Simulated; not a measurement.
## (Si,Sn): SnSi₇

A 32-atom cell of (Si,Sn) started in the diamond structure, site fractions Si 0.875, Sn 0.125, short-range order 0.00 in the first shell of the mixed sites (0 is random, a negative value favours unlike neighbours), space group P1 at the end.

The mixing enthalpy is taken against the end members in the diamond type, relaxed in the same cell and mesh.

Values marked by level come from PBE (plane waves to 420 eV, PAW); HSE06 (plane waves to 420 eV, PAW). Geometries and values that name no level are of the first. Spin–orbit coupling is left out. Its k-point mesh 3×3×3, Fermi–Dirac width 0.01 eV. HSE06 ran on meshes of its own (2×2×2); its edges and gaps are taken over the mesh and over extra points off it, mostly where PBE has its edges.

volume per atom: 22.05 Å³
Si–Si bonds: 2.385 Å on average, from 2.348 to 2.428 (49)
Si–Sn bonds: 2.575 Å on average, from 2.547 to 2.613 (14)
Sn–Sn bonds: 2.753 Å on average, from 2.753 to 2.753 (1)
mixing enthalpy per site of the mixed sublattice: 64 meV
departure of the mean lattice parameter from Vegard's line: -0.2 %
PBE gap over the mesh and listed points off it: 0.44 eV
HSE06 gap (2×2×2 mesh): 0.95 eV

```yaml
crystal:
  lattice:
    - [-5.60544, 5.60162, 5.60118]
    - [5.60999, -5.61256, 5.61667]
    - [5.60696, 5.61407, -5.61212]
  atoms:
    - { symbol: Sn, position: [0.01070, 0.25349, 0.75107] }
    - { symbol: Si, position: [0.00151, 0.50614, 0.50162] }
    - { symbol: Si, position: [0.98183, 0.73480, 0.23308] }
    - { symbol: Si, position: [0.24478, 0.99441, 0.76858] }
    - { symbol: Si, position: [0.00106, 0.99422, 0.00378] }
    - { symbol: Si, position: [0.24985, 0.27019, 0.49660] }
    - { symbol: Si, position: [0.25631, 0.50220, 0.25498] }
    - { symbol: Si, position: [0.49942, 0.74491, 0.75175] }
    - { symbol: Si, position: [0.25097, 0.75149, 0.99946] }
    - { symbol: Sn, position: [0.50892, 0.99439, 0.49183] }
    - { symbol: Si, position: [0.49897, 0.25350, 0.25195] }
    - { symbol: Si, position: [0.74870, 0.50937, 0.74723] }
    - { symbol: Si, position: [0.49857, 0.50346, 0.00155] }
    - { symbol: Si, position: [0.75097, 0.74034, 0.49722] }
    - { symbol: Si, position: [0.75080, 0.99462, 0.24225] }
    - { symbol: Sn, position: [0.74802, 0.24935, 0.00564] }
    - { symbol: Si, position: [0.26888, 0.52140, 0.02040] }
    - { symbol: Si, position: [0.25095, 0.74583, 0.75294] }
    - { symbol: Sn, position: [0.23157, 0.00290, 0.50205] }
    - { symbol: Si, position: [0.48234, 0.25366, 0.00486] }
    - { symbol: Si, position: [0.24921, 0.25026, 0.24667] }
    - { symbol: Si, position: [0.49873, 0.50233, 0.75192] }
    - { symbol: Si, position: [0.50663, 0.73247, 0.50465] }
    - { symbol: Si, position: [0.75025, 0.98066, 0.99576] }
    - { symbol: Si, position: [0.50241, 0.00182, 0.22814] }
    - { symbol: Si, position: [0.75449, 0.27148, 0.75205] }
    - { symbol: Si, position: [0.75015, 0.49750, 0.49716] }
    - { symbol: Si, position: [0.00000, 0.74758, 0.99802] }
    - { symbol: Si, position: [0.74577, 0.74523, 0.24781] }
    - { symbol: Si, position: [0.99317, 0.98001, 0.75274] }
    - { symbol: Si, position: [0.99740, 0.25412, 0.48011] }
    - { symbol: Si, position: [0.01667, 0.51590, 0.26612] }
```
